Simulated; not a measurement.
Li2NiO2: magnetic orders

Consider Li₂NiO₂ (space group P-3m1, No. 164; a = 3.136 Å, c = 5.030 Å; ferromagnetic; a cell from a computed database, its experimental status unchecked).

Each order is relaxed in cell and atoms; arrows give the starting signs on the magnetic atoms.

Level of theory: PBE, PAW, 420 eV (without spin-orbit coupling).

Notes on the quantities. gap character: in this cell's own zone, which can be folded; energy relative to the base: σ→0; to 0.01 eV only: unlike meshes or grids; space group: of the atoms, moments ignored.

```json
[
 {"case": "base", "gap character": "–", "band gap": "1.37 eV", "volume per atom": "8.57 Å³", "energy relative to the base": "0 meV/atom", "space group": "P-3m1 (No. 164)"},
 {"case": "↑↓ start, q = (0, 0, 1/2), 10 atoms", "gap character": "direct at k = (0, 1/4, -1/4) in the run's primitive reciprocal basis", "band gap": "1.57 eV", "volume per atom": "8.56 Å³", "energy relative to the base": "-1 meV/atom", "space group": "P-3m1 (No. 164)"},
 {"case": "↑↓ start, q = (0, 1/2, 0), 10 atoms", "gap character": "indirect, Γ → A", "band gap": "1.29 eV", "volume per atom": "8.57 Å³", "energy relative to the base": "+4 meV/atom", "space group": "C2/m (No. 12)"},
 {"case": "↑↓ start, q = (0, 1/2, 1/2), 10 atoms", "gap character": "indirect, Y₂ → A", "band gap": "1.26 eV", "volume per atom": "8.57 Å³", "energy relative to the base": "+4 meV/atom", "space group": "–"},
 {"case": "non-magnetic", "gap character": "–", "band gap": "zero", "volume per atom": "8.59 Å³", "energy relative to the base": "+0.18 eV/atom", "space group": "P-3m1 (No. 164)"}
]
```

The magnetic state is the one reached from the starting moments; the real material's order can differ, and small cells can't hold many antiferromagnetic ones. No phonon test of stability was made. No Hubbard U is applied, and correlation can decide whether such a compound is a metal. A gap here joins edges of opposite spin (a spin-flip gap). Spin-polarised in the final run: ↑↓ start, q = (0, 0, 1/2), 10 atoms, base, ↑↓ start, q = (0, 1/2, 0), 10 atoms and ↑↓ start, q = (0, 1/2, 1/2), 10 atoms; the other runs are not. Li2NiO2 has a high density of states at the Fermi level and may be magnetic at this level. Labels are those of the standard path for the cell's own space group.
